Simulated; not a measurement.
Start from AlN in the wurtzite structure (space group P6_3mc, No. 186).

```
AlN
1.0
    3.13023     0.00000     0.00000
   -1.56512     2.71086     0.00000
    0.00000     0.00000     5.01801
Al N
2 2
Direct
  0.33333   0.66667   0.00023
  0.66667   0.33333   0.50023
  0.33333   0.66667   0.38177
  0.66667   0.33333   0.88177
```

Cartesian axes are those of the cell as printed.

Calculations: PBE (PAW; 420 eV plane waves; spin-orbit coupling left out).

The change: the cell is stretched by 1.20 % along x with no lateral relaxation; the atoms relax in the strained cell.

Problem. Predict the stress tensor and what it implies for the stiffness.

Solution. Stress of the strained cell less that of the base (GPa, compression positive):
```
  -4.34    0.00    0.00
   0.00   -1.49    0.00
   0.00    0.00   -1.14
```

Then −Δσ_ii/ε with ε = 0.0120 gives relaxed-ion elastic constants: C11 ≈ 362 GPa, C12 ≈ 124 GPa and C13 ≈ 95 GPa.

Whether these cells are dynamically stable was not tested.
